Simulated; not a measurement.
The parent structure is CoSi (space group P2_13, No. 198; a = 4.431 Å; non-magnetic). Axes: x, y, z lie along the cube axes.

Method: PBE/PAW, without spin-orbit coupling, earlier PAW set.

For the base:

The pressure is 0.0 GPa and the band gap is zero. The shortest interatomic distance is 2.317 Å.

One thing is altered: the cell is compressed by 0.58 % along z with no lateral relaxation; the atoms relax in the strained cell.

Problem. What happens to the pressure?

Solution. The pressure (mean of the normal stresses, compression positive) goes from zero to 1.3 GPa.

Problem. Estimate the effect on the energy relative to the base.

Solution. The energy grows by 0.4 meV/atom.

Problem. How does this affect the band gap?

Solution. The band gap remains zero.

Problem. What happens to the shortest interatomic distance?

Solution. The shortest interatomic distance decreases by 0.004 Å to 2.313 Å.

No phonon test of stability was made. Seeded moments were not kept for the base. All final runs are without spin polarisation. The zero or small gap of CoSi can change with the level of theory.
